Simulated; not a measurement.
The reference is BaZrO3 in the cubic perovskite structure (space group Pm-3m, No. 221; a = 4.227 Å). Axes: x, y, z lie along the cube axes.

Computed with an electronic-structure code, PBE, PAW, cutoff 420 eV, without spin-orbit coupling.

Strains are applied to the cell and any free atomic positions relax.

One change was made to it. Results:

The band gap shrinks by 0.06 eV, from 3.18 eV to 3.12 eV; the smallest direct gap decreases by 0.07 eV (3.40 eV → 3.33 eV); the energy grows by 0.7 meV/atom.

Q: Name the change that was made.
A. tensor shear ε_xy = +1.67 %
B. tensor shear ε_xy = +1.33 %
C. tensor shear ε_xy = +0.67 %

A: C, tensor shear ε_xy = +0.67 %. For comparison, the band gap in the other runs: tensor shear ε_xy = +1.33 % gives 3.07 eV; tensor shear ε_xy = +1.67 % gives 3.04 eV.

Stability against distortions was not tested.
